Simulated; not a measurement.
A computed series for InP: response to strain

Start from InP in the zinc blende structure (space group F-43m, No. 216; a = 5.827 Å). Axes: x, y, z lie along the cube axes.

Strains are applied to the cell and any free atomic positions relax; under biaxial strain the out-of-plane vector relaxes too.

Level of theory: LDA, no spin-orbit coupling.

Candidates:
(a) biaxial strain −3.00 %, plane normal [001], relaxed out of plane
(b) biaxial strain +3.00 %, plane normal [001], relaxed out of plane
(c) biaxial strain −2.00 %, plane normal [001], relaxed out of plane

Notes on the quantities. in-plane stress: mean in-plane stress (compression positive).

Order them by in-plane stress, lowest first.

(b) biaxial strain +3.00 %, plane normal [001], relaxed out of plane (-2.6 GPa), (c) biaxial strain −2.00 %, plane normal [001], relaxed out of plane (+2.0 GPa), (a) biaxial strain −3.00 %, plane normal [001], relaxed out of plane (+3.1 GPa)

Whether these cells are dynamically stable was not tested.
